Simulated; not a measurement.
YN, response to strain

Take YN in the rock salt structure (space group Fm-3m, No. 225; a = 4.9058 Å) as the base. Axes: x, y, z lie along the cube axes.

Strains are applied to the cell and any free atomic positions relax; under biaxial strain the out-of-plane vector relaxes too.

Levels (PAW): PBE (420 eV, no spin-orbit coupling); PBEsol (420 eV, no spin-orbit coupling).

The base cell above is that of PBE; each level relaxes its own structures.

Notes on the quantities. pressure: mean of the normal stresses, compression positive.

```csv
case,"pressure, PBE","pressure, PBEsol"
"biaxial strain −3.07 %, plane normal [001], relaxed out of plane",8.8 GPa,9.8 GPa
"biaxial strain −1.87 %, plane normal [001], relaxed out of plane",5.0 GPa,5.5 GPa
"biaxial strain −0.18 %, plane normal [001], relaxed out of plane",0.43 GPa,0.48 GPa
tensor shear ε_xy = −1.65 %,0.0 GPa,0.0 GPa
"strain tensor (xx, yy, zz, yz, xz, xy) = (−0.54, −1.53, −1.18, +0.25, +1.31, −1.12) %",5.6 GPa,6.0 GPa
```

The two levels differ by at most about 0.9 GPa. They put the cases in the same order.

A case with no gap was solved on a k-mesh chosen for an insulator, which is coarse for it. Stability against distortions was not tested. The final runs are not spin-polarised.
